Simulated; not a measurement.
BaAl₂O₄ (C2, No. 5, 14 atoms in the cell; start mp-1228007; a measured phase of this formula has another space group) was calculated with G0W0@PBEsol (hard PAW, contour deformation).

The same calculation (at the PBEsol cell, 14.776 Å³/atom) with different numerical settings; throughout: response cutoff 70 eV, empty bands 505:

```json
[
 {"run": "1", "k mesh": "2×2×2", "quasiparticle gap on the mesh (eV)": "5.821", "quasiparticle gap at Γ (eV)": "6.047", "rough time": "30 core-min"},
 {"run": "2", "k mesh": "4×4×2", "quasiparticle gap on the mesh (eV)": "5.834", "quasiparticle gap at Γ (eV)": "6.057", "rough time": "100 core-min"},
 {"run": "3", "k mesh": "6×6×2", "quasiparticle gap on the mesh (eV)": "5.820", "quasiparticle gap at Γ (eV)": "6.054", "rough time": "5 core-h"},
 {"run": "4", "k mesh": "6×6×4", "quasiparticle gap on the mesh (eV)": "5.819", "quasiparticle gap at Γ (eV)": "6.053", "rough time": "20 core-h"}
]
```

In the column quasiparticle gap at Γ (eV) the first row differs from the last by -0.006 and the next to last by +0.001.

The last row is no converged limit: other settings stay fixed.

Spin–orbit coupling is not included.

A start named mp-… is a Materials Project structure, which need not be a measured phase.
